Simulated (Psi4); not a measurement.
Psi4 1.11, WB97X/def2-svpd: Cd(I)2 ([I][Cd][I]), 3 atoms. The geometry is a generated start, not checked to be a minimum at this level.

task: gradient
method: wb97x
basis: def2-svpd
memory: 7 GB
scf_type: df (default)
guess: auto, which took SAD (default)
diis_max_vecs: 10 (default)
scf_initial_accelerator: adiis (default)
e_convergence: 1e-08 (default)
d_convergence: 1e-08 (default)
effective core potentials: those of the basis set, past Kr
basis functions (reference run): 104
grid points (reference run): 546768

```xyz
3

Cd     0.0647     0.0034    -0.0051
I     -0.2564     2.0510    -1.6339
I      0.1917    -2.0544     1.6390
```
Charge 0, spin multiplicity 1.

The reference run has dft_radial_points = 200, dft_spherical_points = 974; it is not itself proven converged. Single runs; times are not shown.

Settings tried, all else as in the reference:
- dft_radial_points = 25, dft_spherical_points = 50
- dft_radial_points = 150, dft_spherical_points = 770
- dft_radial_points = 99, dft_spherical_points = 590
- dft_radial_points = 35, dft_spherical_points = 110

Task: Which settings reproduce the reference to 10 meV/atom in energy, 100 meV/Å in forces (largest component)?

Result: Within it: dft_radial_points = 150, dft_spherical_points = 770. At the edge (between 0.75 and 1.33 times the tolerance): dft_radial_points = 99, dft_spherical_points = 590. Outside: dft_radial_points = 35, dft_spherical_points = 110; dft_radial_points = 25, dft_spherical_points = 50.

```csv
setting,grid points,energy against the reference,difference in forces (largest component)
the reference,546768,—,—
"dft_radial_points = 150, dft_spherical_points = 770",324834,+0.20 meV/atom,2.6 meV/Å
"dft_radial_points = 99, dft_spherical_points = 590",165442,−13 meV/atom,58 meV/Å
"dft_radial_points = 35, dft_spherical_points = 110",11115,−300 meV/atom,82 meV/Å
"dft_radial_points = 25, dft_spherical_points = 50",3593,−480 meV/atom,290 meV/Å
```

Total energies are compared; such shifts often cancel in part in energy differences. The gradients leave out the derivatives of the grid weights. No test of the SCF solution's stability was run. Also tried and not ranked: dft_radial_points = 99, dft_spherical_points = 590, dft_pruning_scheme = robust (same energy as a listed run); dft_radial_points = 99, dft_spherical_points = 590, dft_pruning_scheme = treutler (same energy as a listed run). The tolerance is a choice made for this comparison.
